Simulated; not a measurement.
```
AlP
1.0
    0.00000     2.60336     2.60336
    2.60336     0.00000     2.60336
    2.60336     2.60336     0.00000
P Al
1 1
Direct
  0.25000   0.25000   0.25000
  0.00000   0.00000   0.00000
```

Dynamical quadrupoles are not included, which affects long acoustic waves in this non-centrosymmetric crystal. The pressure is 15 GPa. The structure is held there; whether it is the stable one at that pressure was not tested.

Problem. What linear thermal expansion coefficient does the quasi-harmonic free energy on LDA density-functional theory (plane waves, PAW) give at 600 K, and what isobaric heat capacity per mole of formula units and Grüneisen parameter?

Solution. α = -1.4 × 10⁻⁶ K⁻¹; C_P = 46.6 J/(mol K); γ = -0.25. No phase change or melting is allowed for: the numbers belong to this structure as given.

The program is a code for electronic structure.
